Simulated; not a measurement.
A periodic model of liquid or glassy (it is in mid-quench) Si₃₀N₄₀Al: The frame is taken from the quench, at a set temperature of 2392 K (mean kinetic temperature of the ramp that ends there 2676 K), run with the CHGNet potential and a short-range wall. N atoms were pushed apart under 1.9 Å during the dynamics, to hinder bonds among them. The volume is set by the preparation, not predicted. It is a model cell: composition and starting density were chosen by hand, and all elements were melted together. Formal charges leave 3 electrons over. Levels lie close to the Fermi energy in this frame, and no moments were tried. The stretch lasted under a few ps.

```
CELL_PARAMETERS angstrom
      9.27363     0.00000     0.00000
      0.00000     9.27363     0.00000
      0.00000     0.00000     9.27363
ATOMIC_POSITIONS crystal
  Si 0.17928 0.09130 0.57580
  Si 0.63779 0.83428 0.70184
  Si 0.77868 0.08271 0.26365
  Si 0.38142 0.04695 0.00523
  Si 0.41416 0.55195 0.40857
  Si 0.61006 0.82806 0.41902
  Si 0.94796 0.51764 0.32635
  Si 0.72651 0.53217 0.05600
  Si 0.96052 0.48350 0.82239
  Si 0.02529 0.06978 0.07260
  Si 0.35229 0.53034 0.14237
  Si 0.67675 0.35199 0.38219
  Si 0.63669 0.14941 0.67325
  Si 0.53127 0.78007 0.89065
  Si 0.06966 0.18798 0.40161
  Si 0.39291 0.22667 0.78955
  Si 0.13972 0.74134 0.53148
  Si 0.60677 0.50685 0.66184
  Si 0.07753 0.76072 0.18509
  Si 0.09415 0.43802 0.02702
  Si 0.36315 0.90718 0.66518
  Si 0.86807 0.67199 0.61482
  Si 0.93172 0.96688 0.77392
  Si 0.49140 0.40992 0.90569
  Si 0.13235 0.73709 0.88745
  Si 0.90863 0.34990 0.60979
  Si 0.24117 0.52207 0.66874
  Si 0.69506 0.88027 0.08656
  Si 0.13521 0.20741 0.84997
  Si 0.33919 0.80241 0.21845
  N  0.74601 0.99626 0.71946
  N  0.39521 0.22178 0.96956
  N  0.19955 0.79382 0.31782
  N  0.03530 0.06281 0.88453
  N  0.05618 0.56909 0.18591
  N  0.72790 0.89381 0.27607
  N  0.84059 0.98877 0.09048
  N  0.41768 0.98175 0.19094
  N  0.70524 0.75389 0.55138
  N  0.65409 0.69820 0.03100
  N  0.77538 0.52813 0.24156
  N  0.29543 0.61046 0.51718
  N  0.07459 0.84649 0.02416
  N  0.84606 0.50745 0.67876
  N  0.90880 0.49978 0.99948
  N  0.94371 0.33672 0.40035
  N  0.02034 0.31628 0.76257
  N  0.35174 0.42752 0.28528
  N  0.51687 0.48708 0.05445
  N  0.58702 0.63649 0.78147
  N  0.01086 0.13542 0.24309
  N  0.53402 0.92485 0.98596
  N  0.94978 0.78686 0.76397
  N  0.26562 0.14278 0.43812
  N  0.72437 0.27694 0.57365
  N  0.32304 0.78163 0.81177
  N  0.64462 0.22186 0.28792
  N  0.12709 0.57965 0.79793
  N  0.46964 0.05696 0.72283
  N  0.99284 0.10811 0.57118
  N  0.64615 0.36117 0.81147
  N  0.28124 0.67751 0.07478
  N  0.25894 0.13317 0.75067
  N  0.47793 0.70531 0.32965
  N  0.55083 0.46793 0.49927
  N  0.97159 0.67198 0.46035
  N  0.38121 0.40029 0.76749
  N  0.11505 0.25672 0.04630
  N  0.48788 0.94993 0.49733
  N  0.19627 0.90450 0.57566
  Al 0.41506 0.05307 0.36678
```

These are PBE, scalar-relativistic without spin-orbit coupling (plane waves to 420 eV, PAW) values and carry that method's errors. Sampling: the zone centre alone; Fermi-Dirac width 0.1 eV; no spin polarisation, though the count of electrons is odd. One k-point is coarse where levels lie close to the Fermi energy, as here: forces can move by some tenths of an eV/Å on a denser mesh.

**Question.** What static pressure (without the ions' kinetic part) does the frame have on this sampling and cutoff?

**Answer.** 8.92 GPa

**Question.** Give the DFT forces beside those of the CHGNet potential, and the mean absolute difference of the components.

**Answer.** 
```
atom     Fx     Fy     Fz  Fx CHGNet  Fy CHGNet  Fz CHGNet
----  -----  -----  -----  ---------  ---------  ---------
Si1   -1.03  -3.77   6.77      -1.86      -2.40       5.16
Si2    1.27   2.54  -2.20       0.06       0.45      -0.11
Si3    0.64  -0.72  -2.34       0.45      -0.57      -1.34
Si4    3.36  -1.83   3.32       2.39      -1.82       2.62
Si5    2.89  -2.26  -4.61       2.46      -1.89      -3.44
Si6   -1.54  -0.40  -4.26      -1.21      -0.48      -3.27
Si7   -1.59   0.29  -1.51      -1.76       0.17      -1.06
Si8   -0.43   0.54   2.91      -0.08      -0.06       2.71
Si9   -0.43   0.15   1.59       0.04      -0.14       1.45
Si10  -2.66  -1.12  -1.13      -1.30      -1.40      -0.59
Si11   2.41  -2.27  -0.84       1.63      -1.69      -0.26
Si12   1.44   6.14   5.01       1.39       5.83       4.01
Si13   0.99  -1.48   1.95       0.79       0.01       1.63
Si14  -3.71  -5.96   1.60      -2.21      -3.59       0.19
Si15  -2.08   1.08  -1.52      -0.55      -0.40       0.52
Si16   4.23  -4.07  -1.05       3.93      -2.18       0.11
Si17   0.91  -0.40  -5.65       1.22      -0.59      -4.33
Si18   2.00  -3.36   3.49       1.98      -2.97       3.16
Si19   1.39  -3.39  -0.66       1.52      -1.78      -0.21
Si20  -0.40   0.27   5.43      -1.29       0.83       3.24
Si21   1.89  -0.85   0.73       0.64      -0.05      -0.51
Si22   0.27   4.77  -1.19      -0.20       3.95      -0.62
Si23  -2.76   1.52  -2.28      -1.76       1.47      -2.10
Si24   3.24  -1.34   1.13       2.31      -2.62       0.32
Si25   2.93   3.58  -0.08       2.08       2.78      -0.21
Si26  -1.16  -6.45  -3.49      -0.57      -4.80      -2.51
Si27   2.87  -1.73   1.90       2.35      -1.59       0.80
Si28  -0.47  -1.88   0.67       0.01      -1.44       0.64
Si29  -3.24   0.58   3.77      -2.37       0.78       3.22
Si30   5.08  -0.23  -1.34       4.22       0.01      -0.82
N31    1.37   0.70   0.63       0.83      -0.03       1.07
N32    1.14   0.94   0.72       1.23       1.27       0.59
N33   -4.94   0.83   2.84      -4.30       0.74       2.44
N34   -1.53  -0.99  -0.42      -1.40      -0.68       0.18
N35    0.67  -0.01   1.59       1.18      -0.41       1.13
N36   -3.04   0.40   3.89      -2.91       0.46       3.17
N37    1.25   4.10  -1.27       0.09       3.11      -1.14
N38   -3.01  -0.88  -1.71      -2.54      -0.72      -0.85
N39    2.02  -1.60   1.54       1.59      -1.45       0.84
N40    1.49   4.42  -0.56       0.88       3.82      -0.86
N41   -0.47  -2.45   2.82      -1.16      -2.54       2.73
N42   -5.76   1.21   6.01      -4.99       1.47       5.26
N43   -0.57   0.50   2.30      -0.27       0.42       1.21
N44   -0.82   0.93  -0.06      -0.23       0.42       0.02
N45   -1.06  -0.71  -4.29      -1.09      -0.85      -3.86
N46    1.51   3.45   3.19       1.31       2.93       2.50
N47   -1.98   3.48  -2.28      -1.59       2.95      -1.34
N48   -0.43   0.69   1.44      -0.39       0.81       0.68
N49    0.23   0.67   2.34       0.94       0.62       2.33
N50   -0.19   0.70  -0.80       0.46       2.28      -1.32
N51   -2.38  -2.46   0.10      -2.34      -2.05      -0.04
N52    0.33   3.74   0.77       1.09       3.09       0.42
N53    0.33  -1.48  -1.23       0.69      -1.65      -1.09
N54   -2.31   3.83  -2.30      -1.91       3.55      -2.83
N55    1.61  -0.02  -2.07       1.14       0.00      -1.62
N56    0.65   1.72  -0.43       0.83       0.72      -0.53
N57    0.06  -7.86  -4.03       0.11      -6.97      -3.71
N58   -1.34  -1.70  -0.43      -1.03      -1.14       0.41
N59    4.54   3.19   0.02       3.12       2.36       0.20
N60    2.10   1.11  -1.16       1.31       1.35      -0.84
N61   -1.58  -0.55  -0.33      -1.25      -1.01      -1.15
N62    1.16   2.58  -0.17       0.11       1.63      -0.42
N63   -7.14  -1.37  -4.49      -5.56      -2.34      -4.30
N64    0.56   2.05  -0.91       0.76       1.96      -1.10
N65    0.57  -0.80  -2.27       0.66      -0.62      -1.96
N66    1.56  -0.86   0.77       1.27      -1.06       0.58
N67   -4.62   5.11  -4.82      -4.25       4.47      -4.28
N68    0.20  -0.43  -2.58       0.25      -0.28      -2.73
N69    2.39  -3.57   1.44       1.99      -3.42       2.50
N70    1.16   0.33   2.04       0.97       0.16       1.72
Al71  -0.01   3.11  -1.94       0.13       2.76      -2.42
```
(forces in eV/Å)
Mean absolute difference 0.573 eV/Å against an r.m.s. DFT component of 2.55 eV/Å.
